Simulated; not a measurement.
Take PbF2 in the fluorite structure (space group Fm-3m, No. 225; a = 6.001 Å) as the base. Axes: x, y, z lie along the cube axes.

Calculations: PBE (PAW, scalar-relativistic without spin-orbit coupling).

Before the change:

| Quantity | Value |
|---|---|
| Pressure | 0.00 GPa |
| Band gap | 4.42 eV |

It is then changed as follows: biaxial strain −2.08 %, plane normal [111], relaxed out of plane (Cartesian); in-plane vectors clamped, the third vector and the atoms free.

Q: What does the calculation give for the energy relative to the base after the change?

A: The energy increases by 4.3 meV/atom.

Q: What does the calculation give for the pressure after the change?

A: The pressure (mean of the normal stresses, compression positive) goes from zero to 1.26 GPa.

Q: Estimate the effect on the band gap.

A: The band gap falls by 0.01 eV (4.42 eV → 4.41 eV).

Q: What happens to the ratio −ε⊥/ε∥?

A: The ratio −ε⊥/ε∥ is 1.19.

Spin-orbit coupling, missing from the scalar runs, can matter with Pb. Whether these cells are dynamically stable was not tested.
